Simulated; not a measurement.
## By hand: formation energy of Al15BN16 (P3m1) from the elements

Consider the formation energy of Al15BN16 (P3m1) from the elements. Reaction: B (R-3m) + 15 Al (fcc) + 8 N2 (gas) → Al15BN16 (P3m1). Negative: the products are lower in energy. The value is per atom of the solid.

Al15BN16 (P3m1), 32 atoms in the cell; this is a structure built by hand that this text hasn't matched to a measured one. Conventional cell: a = 6.1997 Å, b = 6.1997 Å, c = 9.9300 Å, α = 90.00°, β = 90.00°, γ = 120.00°.

Setting: static, neutral cells (PAW) whose structures rest at the PBE level. The program runs with its PAW set soft_1. Other levels take these structures, unless marked own geometry. Larger cells are relaxed from a start prepared with the learned potential CHGNet, on a coarser mesh till forces fall under 0.03 eV/Å, which some starts already meet. A dispersion term (D3(BJ), or D4 for r2SCAN) was computed beside these levels and is taken off wherever the name lacks it.

Total energies of the cells in eV, at zero smearing width. They compare only within one column; the weights balance every element.

| cell | atoms | weight | PBE | r2SCAN (own geometry) |
|---|---|---|---|---|
| Al15BN16 (P3m1) | 32 | +12 | -14404.16611 | -14469.20635 |
| B (R-3m) | 12 | −1 | -1870.99274 | -1878.64917 |
| Al (fcc) | 1 | −180 | -537.50448 | -540.41401 |
| N2 (gas) | 2 | −96 | -768.03289 | -769.62876 |

PBE: 12 × (-14404.16611) − (-1870.99274) − 180 × (-537.50448) − 96 × (-768.03289) = -497.036 eV; dividing by 384 atoms gives -1.29 eV/atom.

r2SCAN (own geometry): 12 × (-14469.20635) − (-1878.64917) − 180 × (-540.41401) − 96 × (-769.62876) = -592.945 eV; dividing by 384 atoms gives -1.54 eV/atom.

What follows from the PBE value: A formula unit of Al15BN16 has 32 atoms, so it forms with -1.2944 × 32 = -41.421 eV, or -3996.5 kJ/mol at 96.485 kJ/mol per eV.
